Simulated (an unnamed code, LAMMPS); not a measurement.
Amorphous Si, 512 atoms, melt quenched at 10 K/ps, density 0.99 of the crystal's. Cell 21.95 × 21.95 × 21.95 Å, Si512, 512 atoms. Prepared with EDIP (Si.edip) (LAMMPS): melt at 3000 K, cooled from 1700 to 500 K at 10 K/ps at fixed volume, minimised. 

Basis: localised support functions (accuracy medium) on a full density matrix. k-points: zone centre alone; occupations: Fermi-Dirac, 0.030 eV; spin polarisation not allowed. No spin-orbit coupling.

Geometry partly relaxed: the largest remaining force component is 0.507 eV/Å.

Question: What energy, gap and bonding does PBE, support functions at accuracy medium on the grid of 420 eV run with the unnamed code give?

Answer: 
- energy over the perfect crystal(s), per atom = 0.250 eV/atom
- electronic character of the cell = no gap resolved at this smearing
- coordination (neighbours within 2.818 Å) = 0.8 % 3-fold, 90.0 % 4-fold, 9.0 % 5-fold, 0.2 % 6-fold
- Si-Si bonds, mean ± spread = 2.403 ± 0.072 Å
- bond angles, mean ± spread = 108.3° ± 15.6°
- pressure = -0.70 GPa
